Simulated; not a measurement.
# Al: response to strain

Take Al in the fcc (Cu type) structure (space group Fm-3m, No. 225; a = 3.994 Å; relaxed with 0.1 eV smearing) as the base.

Strains are applied to the cell and any free atomic positions relax.

Method: r2SCAN, PAW, 500 eV (spin-orbit coupling left out).

Candidates:
(a) isotropic strain +1.50 %
(b) isotropic strain +3.00 %
(c) isotropic strain +0.50 %
(d) isotropic strain +2.50 %

Notes on the quantities. energy relative to the base: free energy F.

Problem. Estimate the energy of each relative to the base, in meV/atom, and list them from the highest down.

Solution. (b) isotropic strain +3.00 % (+33 meV/atom), (d) isotropic strain +2.50 % (+24 meV/atom), (a) isotropic strain +1.50 % (+8.8 meV/atom), (c) isotropic strain +0.50 % (+1.0 meV/atom)

Stability against distortions was not tested.
